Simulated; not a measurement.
Consider the following.

```yaml
crystal:
  lattice:
    - [0.00000, 3.08422, 3.08422]
    - [3.08422, 0.00000, 3.08422]
    - [3.08422, 3.08422, 0.00000]
  atoms:
    - { symbol: In, position: [0.75000, 0.75000, 0.75000] }
    - { symbol: As, position: [0.00000, 0.00000, 0.00000] }
```

Method: PBEsol, rigid bands (plane waves, PAW, scalar-relativistic). Condition of this run: hydrostatic pressure -2 GPa (the target of the relaxation). How the cell was made: cell and atoms relaxed with PBEsol, then loaded as said.

### Question
Is this a good metal at this level?

### Answer
No. No gap is resolved, and few carriers conduct, as in a semimetal or a zero-gap semiconductor. N(E_F) = 0.0056 states/eV a cell at 300 K and the Drude plasma energy along the best axis is 0.199 eV, tens of times under that of a typical simple or noble metal.

Spin-orbit coupling is left out; it can open or close a small gap.
